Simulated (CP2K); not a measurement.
Refining one setting for TiO2 (Pnma, 24 atoms in the cell)

```
CELL_PARAMETERS angstrom
      8.88288     0.00000     0.00000
      0.00000     2.96845     0.00000
      0.00000     0.00000    10.66477
ATOMIC_POSITIONS crystal
  Ti 0.05051 0.75000 0.88196
  Ti 0.94949 0.25000 0.11804
  Ti 0.44949 0.25000 0.38196
  Ti 0.55051 0.75000 0.61804
  Ti 0.08899 0.75000 0.39953
  Ti 0.91101 0.25000 0.60047
  Ti 0.41101 0.25000 0.89953
  Ti 0.58899 0.75000 0.10047
  O  0.02742 0.25000 0.28490
  O  0.97258 0.75000 0.71510
  O  0.47258 0.75000 0.78490
  O  0.52742 0.25000 0.21510
  O  0.07553 0.75000 0.07190
  O  0.92447 0.25000 0.92810
  O  0.42447 0.25000 0.57190
  O  0.57553 0.75000 0.42810
  O  0.11312 0.25000 0.51311
  O  0.88688 0.75000 0.48689
  O  0.38688 0.75000 0.01311
  O  0.61312 0.25000 0.98689
  O  0.20050 0.25000 0.85964
  O  0.79950 0.75000 0.14036
  O  0.29950 0.75000 0.35964
  O  0.70050 0.25000 0.64036
```

Method: LDA (Pade form), GPW, DZVP-MOLOPT-SR-GTH basis, GTH-PADE potentials (GTH_POTENTIALS) in CP2K.

The starting cell comes from a database of computed structures (which also holds hypothetical and non-ambient phases and stackings), without a prior relaxation at this level. Values carry the incompleteness of an atom-centred basis. In the base run, with a pressure of about -8 GPa the cell is away from its equilibrium volume at this level.

Held fixed: CUTOFF = 600 Ry; REL_CUTOFF = 40 Ry; XC_FUNCTIONAL = PADE; Ti/BASIS_SET = DZVP-MOLOPT-SR-GTH; Ti/POTENTIAL = GTH-PADE-q12; O/BASIS_SET = DZVP-MOLOPT-SR-GTH; O/POTENTIAL = GTH-PADE-q6; METHOD = GPW; EPS_DEFAULT = 1e-11; NGRIDS = 5; SCF_GUESS = ATOMIC; EPS_SCF = 1e-07; MAX_SCF = 100; ADDED_MOS = 30; MIXING/METHOD = BROYDEN_MIXING; MIXING/ALPHA = 0.2; MIXING/NBUFFER = 12; MIXING/BETA = 1.5 1/bohr.

The k-point mesh was refined from run 1 to run 9; energies are per atom, relative to the last run.

```
run  ΔF (meV/atom)  pressure (GPa)  largest force (eV/Å)  gap on the mesh (eV)  k-points  iterations
---  -------------  --------------  --------------------  --------------------  --------  ----------
1            261.5           -8.07                 4.435                 2.683         1          31
2             50.6           -7.62                 0.721                 2.580         2          28
3              8.1           -8.15                 0.630                 2.563         2          28
4             1.84           -8.16                 0.498                 2.493         6          28
5             1.24           -8.17                 0.489                 2.496        12          28
6             0.09           -8.19                 0.484                 2.438        12          28
7             0.02           -8.19                 0.481                 2.456        16          28
8             0.01           -8.19                 0.480                 2.405        22          28
9             0.00           -8.19                 0.480                 2.405        26          28
```

The setting refined is KPOINTS/SCHEME, over default (the Γ point alone), MONKHORST-PACK 1 2 1, MONKHORST-PACK 1 3 1, MONKHORST-PACK 2 4 1, MONKHORST-PACK 2 4 2, MONKHORST-PACK 2 5 2, MONKHORST-PACK 2 6 2, MONKHORST-PACK 3 7 2, MONKHORST-PACK 3 8 2 (with GAMMA_CENTERED moved along).
